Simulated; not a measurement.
(AlAs)6/(GaAs)6 zinc blende (001) superlattice on AlAs -3.0%

A (001) superlattice of 6 double layers of AlAs and 6 of GaAs (both in the zinc blende type), in-plane lattice that of AlAs strained by -3 %; the cell holds Al6As12Ga6. Offsets are the edge of GaAs less that of AlAs.

Methods: PBE (plane waves to 420 eV, PAW); HSE06 (plane waves to 420 eV, PAW). Geometries and values that name no level are of the first. Spin–orbit coupling is left out; PBE gaps are too small against experiment. Its k-point mesh 8×8×1, Fermi–Dirac width 0.01 eV. HSE06 ran on meshes of its own (5×5×4); its edges and gaps are taken over the mesh and over extra points off it, mostly where PBE has its edges.

```
Item                                                                                     Value
-----------------------------------------------------------------------  ---------------------
period                                                                                 35.36 Å
in-plane lattice vector                                                                3.930 Å
strain of bulk AlAs held on this lattice, in plane and along the normal  -2.99 %, then +2.71 %
strain of bulk GaAs held on this lattice, in plane and along the normal  -3.28 %, then +2.63 %
PBE gap of the superlattice over the mesh and listed points off it                     0.84 eV
valence offset, GaAs less AlAs (PBE)                                                  +0.49 eV
conduction offset, GaAs less AlAs (PBE)                                               -0.46 eV
alignment (PBE)                                                            type I (straddling)
valence offset, GaAs less AlAs (HSE06 edges on the PBE line-up)                       +0.54 eV
conduction offset, GaAs less AlAs (HSE06 edges on the PBE line-up)                    -0.15 eV
alignment (HSE06 edges on the PBE line-up)                                 type I (straddling)
```

```yaml
crystal:
  lattice:
    - [3.92969, 0.00000, 0.00000]
    - [0.00000, 3.92969, 0.00000]
    - [0.00000, 0.00000, 35.36337]
  atoms:
    - { symbol: Al, position: [0.00000, 0.00000, 0.99955] }
    - { symbol: As, position: [0.50000, 0.00000, 0.04120] }
    - { symbol: Al, position: [0.50000, 0.50000, 0.08285] }
    - { symbol: As, position: [0.00000, 0.50000, 0.12448] }
    - { symbol: Al, position: [0.00000, 0.00000, 0.16611] }
    - { symbol: As, position: [0.50000, 0.00000, 0.20773] }
    - { symbol: Al, position: [0.50000, 0.50000, 0.24935] }
    - { symbol: As, position: [0.00000, 0.50000, 0.29098] }
    - { symbol: Al, position: [0.00000, 0.00000, 0.33261] }
    - { symbol: As, position: [0.50000, 0.00000, 0.37426] }
    - { symbol: Al, position: [0.50000, 0.50000, 0.41591] }
    - { symbol: As, position: [0.00000, 0.50000, 0.45743] }
    - { symbol: Ga, position: [0.00000, 0.00000, 0.49924] }
    - { symbol: As, position: [0.50000, 0.00000, 0.54092] }
    - { symbol: Ga, position: [0.50000, 0.50000, 0.58260] }
    - { symbol: As, position: [0.00000, 0.50000, 0.62430] }
    - { symbol: Ga, position: [0.00000, 0.00000, 0.66602] }
    - { symbol: As, position: [0.50000, 0.00000, 0.70773] }
    - { symbol: Ga, position: [0.50000, 0.50000, 0.74944] }
    - { symbol: As, position: [0.00000, 0.50000, 0.79116] }
    - { symbol: Ga, position: [0.00000, 0.00000, 0.83286] }
    - { symbol: As, position: [0.50000, 0.00000, 0.87454] }
    - { symbol: Ga, position: [0.50000, 0.50000, 0.91622] }
    - { symbol: As, position: [0.00000, 0.50000, 0.95803] }
```
